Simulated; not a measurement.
BaAl₄ (I4/mmm, No. 139), treated with r²SCAN+SOC (PAW).

The input as run:

Input:
```yaml
crystal:
  lattice:
    - [-2.265, 2.265, 5.55]
    - [2.265, -2.265, 5.55]
    - [2.265, 2.265, -5.55]
  atoms:
    - { symbol: Ba, position: [0.0, 0.0, 0.0] }
    - { symbol: Al, position: [0.75, 0.25, 0.5] }
    - { symbol: Al, position: [0.25, 0.75, 0.5] }
    - { symbol: Al, position: [0.38, 0.38, 0.0] }
    - { symbol: Al, position: [0.62, 0.62, 0.0] }
basis:
  ecutwfc: 560
  ecutrho_ratio: 4
  xc_grid: 3
kpoints:
  mp_grid: { grid: [18, 18, 18] }
hamiltonian:
  xc: r2scan
  dispersion: none
  pseudopotentials: { kind: paw }
scf:
  occupations: { method: fermi_dirac, width: 0.05 }
  convergence: { dr2_threshold: 0.0000000005 }
output:
  forces: true
  stress: true
  eigenvalues: true
magnetization:
  noncollinear: true
  spin_orbit: true
```

Excerpt of the program's output:

```
Crystal: 5 atoms, lattice volume = 113.891 Å³
Basis set: ecut = 560 eV, 3429 PW (Γ), FFT grids on a1+a3, a2+a3, a3, exchange–correlation on 108×108×150 points (27 copies of the dense FFT grid, shifted against one another)
Bands: 32, of which v1, the nominal top of the filled ones, is band 22 counted from 1 (21 counted from 0)
Symmetry: 16 space group operations + 16 with time reversal
k-points: 480 of 5832
Initial density: superposition of atomic densities (chi_scale 0.1, normalization cell, long waves kept (reshape's long-wave potential 0.00 eV rms))
Functional: x = r2scan, c = r2scan; τ floored in thin density (d = 2e-4 eV/Å³)
spin=Noncollinear: Kerker preconditioning applied to the charge; magnetization (m_x, m_y, m_z) channels mix plain (no charge-response kernel on spin).
SCF 1 converged in 10 iterations: F = -8113.451798 eV  dr2 = 4.86e-11
SCF converged after 10 iterations
Free energy (F): -8113.451798 eV
Internal energy: -8113.441927 eV  (E = F + TS)
E sigma→0 (E₀):  -8113.446862 eV
Fermi energy:    7.683187 eV
--- Forces (eV/Å), atoms counted from 1 ---
  atom   1  Ba     0.00000000     0.00000000     0.00000000
  atom   2  Al     0.00000000    -0.00000000     0.00000000
  atom   3  Al     0.00000000    -0.00000000     0.00000000
  atom   4  Al    -0.00000000     0.00000000     0.12136346
  atom   5  Al    -0.00000000    -0.00000000    -0.12136346
--- Stress (GPa, compression-positive) ---
        1.876681       0.000000      -0.000000
        0.000000       1.876681       0.000000
        0.000000      -0.000000       3.067597
  P = ⅓ Tr σ = 2.2737 GPa (22.737 kbar)
```

The PAW data were made under PBE.

Note: cell and atoms aren't relaxed at this level (largest force component 0.12 eV/Å, pressure 2.3 GPa).

The program is a code for electronic structure.
